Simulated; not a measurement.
## A computed series for TaN: alloy series

Consider TaN (space group P-62m, No. 189).

TaN is taken in the hexagonal space group P-62m (No. 189), Pearson symbol hP6. Lattice parameters: a = 5.200 Å, b = 5.200 Å, c = 2.909 Å, α = 90.00°, β = 90.00°, γ = 120.00°. Ta1 on 1a has 3 N at 2.041 Å (trigonal planar). Ta2 on 2d has 6 N at 2.164 Å (trigonal prismatic). N on 3f is coordinated by 1 Ta at 2.041 Å and 4 Ta at 2.164 Å. (Neighbours: up to the widest gap in distance over summed covalent radii, below 1.35, at either atom; cation-cation and far metal-metal contacts left out.)

The other end (x = 1) is TaBi (space group P-62m, No. 189; a hypothetical phase, not in the database extracts checked): 26.94 Å³/atom, gap zero; this end may not be an ambient phase.

Bi replaces a fraction x of N; each row is one arrangement (x, atoms in the cell, starting space group or random), fully relaxed.

Calculations: Kohn–Sham DFT with the r2SCAN functional, run with PAW and 500 eV plane waves, no SOC, earlier PAW set.

Candidates:
(a) x(Bi) = 0.333, 6 atoms, Amm2
(b) x(Bi) = 0.167, 12 atoms, Imm2
(c) x(Bi) = 0.5, 12 atoms, Pm

Base values:

```
Item                Value
---------------  --------
Volume per atom  11.36 Å³
```

Q: Order them by volume per atom, highest first.

A: (c) x(Bi) = 0.5, 12 atoms, Pm (18.41 Å³), (a) x(Bi) = 0.333, 6 atoms, Amm2 (15.06 Å³), (b) x(Bi) = 0.167, 12 atoms, Imm2 (13.44 Å³)

These are small ordered cells, not random alloys; other orderings at the same x differ. Whether these cells are dynamically stable was not tested. The final runs are not spin-polarised. Under x(Bi) = 0.5, 12 atoms, Pm the cell changed shape so far that it is another structure.
